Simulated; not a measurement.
## Alloy series in Au

Consider Au in the fcc (Cu type) structure (space group Fm-3m, No. 225; a = 4.157 Å).

The other end (x = 1) is Cu in the fcc (Cu type) structure (space group Fm-3m, No. 225): 11.96 Å³/atom, gap zero.

Cu replaces a fraction x of Au; each row is one arrangement (x, atoms in the cell, starting space group or random), fully relaxed.

The values are results of PBE (plane waves to 420 eV, PAW, no spin-orbit coupling), not measurements.

Candidates:
(a) x(Cu) = 0.333, 3 atoms, I4/mmm
(b) x(Cu) = 0.333, 3 atoms, P-3m1
(c) x(Cu) = 0.75, 4 atoms, C2/m

Notes on the quantities. deviation of the volume from the linear: Vegard-type) interpolation.

**Question.** Order them by deviation of the volume from the linear, lowest first.

**Answer.** (a) x(Cu) = 0.333, 3 atoms, I4/mmm (+0.3 %), (c) x(Cu) = 0.75, 4 atoms, C2/m (+1.3 %), (b) x(Cu) = 0.333, 3 atoms, P-3m1 (+1.7 %)

These are small ordered cells, not random alloys; other orderings at the same x differ. Whether these cells are dynamically stable was not tested. All final runs are without spin polarisation.

The program is an electronic-structure code.
